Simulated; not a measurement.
DFT, PBE0, Gaussian basis def2-TZVP: terthiophene (c1csc(c1)-c1ccc(s1)-c1cccs1), 23 atoms. The geometry is a generated start, not checked to be a minimum at this level.

Input:
```yaml
crystal:
  periodic: [false, false, false]
  atoms:
    - { symbol: C, position_ang: [-4.71196, -1.01039, 0.61522] }
    - { symbol: C, position_ang: [-5.15216, -0.4915, -0.57884] }
    - { symbol: S, position_ang: [-3.86949, 0.13687, -1.51279] }
    - { symbol: C, position_ang: [-2.68971, -0.27694, -0.32685] }
    - { symbol: C, position_ang: [-3.29813, -0.88689, 0.75927] }
    - { symbol: C, position_ang: [-1.28056, 0.00993, -0.52097] }
    - { symbol: C, position_ang: [-0.67339, 0.61818, -1.60393] }
    - { symbol: C, position_ang: [0.74101, 0.73907, -1.45434] }
    - { symbol: C, position_ang: [1.20567, 0.22264, -0.25842] }
    - { symbol: S, position_ang: [-0.10379, -0.40156, 0.65938] }
    - { symbol: C, position_ang: [2.58511, 0.19137, 0.19508] }
    - { symbol: C, position_ang: [3.69228, 0.67348, -0.48675] }
    - { symbol: C, position_ang: [4.91479, 0.49493, 0.22617] }
    - { symbol: C, position_ang: [4.7142, -0.12042, 1.4384] }
    - { symbol: S, position_ang: [3.06745, -0.4764, 1.70798] }
    - { symbol: H, position_ang: [-5.36812, -1.45742, 1.35193] }
    - { symbol: H, position_ang: [-6.16712, -0.45048, -0.94966] }
    - { symbol: H, position_ang: [-2.76012, -1.23669, 1.63225] }
    - { symbol: H, position_ang: [-1.20833, 0.96901, -2.4782] }
    - { symbol: H, position_ang: [1.37757, 1.1902, -2.20503] }
    - { symbol: H, position_ang: [3.64055, 1.13968, -1.46262] }
    - { symbol: H, position_ang: [5.88867, 0.80287, -0.13415] }
    - { symbol: H, position_ang: [5.45558, -0.37954, 2.18174] }
basis:
  gaussian: { orbitals: def2-TZVP }
hamiltonian:
  xc: pbe0
output:
  forces: true
```

The program reports correlated or occupied orbitals a spin: 64×64, virtual orbitals a spin: 467×467.

Hardware: Arm Neoverse V2, 96 cores on 1 socket, no SMT, 1 L3 cache group.

Wall times, medians of two to five repeats, each run alone on the node (launch to exit). Unless noted, each process is bound to its own block of adjacent cores. The build: release build for Arm (Neoverse V2), one process with threads; another build can shift the numbers. Scratch files lie in a memory file system.

```
cores      layout  wall time  speed-up over 4  efficiency  core-seconds
-----  ----------  ---------  ---------------  ----------  ------------
4       4 threads       31 s             1.0×       100 %           120
8       8 threads       17 s             1.8×        92 %           130
16     16 threads       10 s             3.1×        77 %           160
32     32 threads      6.4 s             4.9×        61 %           200
64     64 threads      4.4 s             7.0×        44 %           280
88     88 threads      4.0 s             7.7×        35 %           350
```

Efficiency, counted from 4 cores, stays above one half up to 32 cores and is 44 % at 64. The shortest time, 4.0 s, comes at 88 cores.
